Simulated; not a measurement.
**TiS2: S → P**

Consider TiS$_{2}$ in the CdI2 type structure (space group P-3m1, No. 164; a = 3.298 Å, c = 5.340 Å; layered, stacked along the Cartesian z axis).

One thing is altered: every S is replaced by P, then cell and atoms are relaxed.

The values are results of PBEsol-D3(BJ) (PAW; 420 eV plane waves; no SOC), earlier PAW set, not measurements. Settings: 18×18×9 k-points, 0.05 eV Fermi–Dirac smearing, for the changed cell.

```json
[
 {"quantity": "volume per atom", "base": "16.77 Å³", "changed": "13.36 Å³", "shift": "-3.402 Å³"},
 {"quantity": "density", "base": "3.70 g/cm³", "changed": "4.55 g/cm³", "shift": "+0.85 g/cm³"},
 {"quantity": "lattice parameter a", "base": "3.298 Å", "changed": "2.941 Å", "shift": "-0.357 Å"},
 {"quantity": "c/a ratio", "base": "1.619", "changed": "1.820", "shift": "+0.201"},
 {"quantity": "space group", "base": "P-3m1 (No. 164)", "changed": "P-3m1 (No. 164)", "shift": "–"},
 {"quantity": "shortest interatomic distance", "base": "2.384 Å", "changed": "2.391 Å", "shift": "+0.007 Å"},
 {"quantity": "band gap", "base": "zero", "changed": "zero", "shift": "–"}
]
```

The shortest distance is Ti–S in TiS2 but P–P, across the former gap between layers, in TiP2, so its shift is not the change of one bond; the Ti–P distance is 2.499 Å. Stability against distortions was not tested. As relaxed here, TiP2 is a hypothetical phase, not in the database extracts checked. All final runs are without spin polarisation. TiP2 has a higher density of states at the Fermi level than TiS2; whether it is magnetic was not tested. The zero or small gap of TiS2 can change with the level of theory.
